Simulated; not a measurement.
Energy of SiC in a hypothetical tungsten carbide-type structure (space group No. 187) less that of 3C-SiC, by level of theory

No measured value is used here.

| level (code) | value (meV/atom) |
|---|---|
| PBE | 1305 |
| PBEsol | 1237 |
| PBE-D3(BJ) | 1259 |
| r²SCAN | 1473 |

Each level is taken at its own relaxed cell. The program's density-functional and Hartree–Fock values are scalar-relativistic unless marked +SOC, with PAW data made under PBE.

The program is a code for electronic structure.
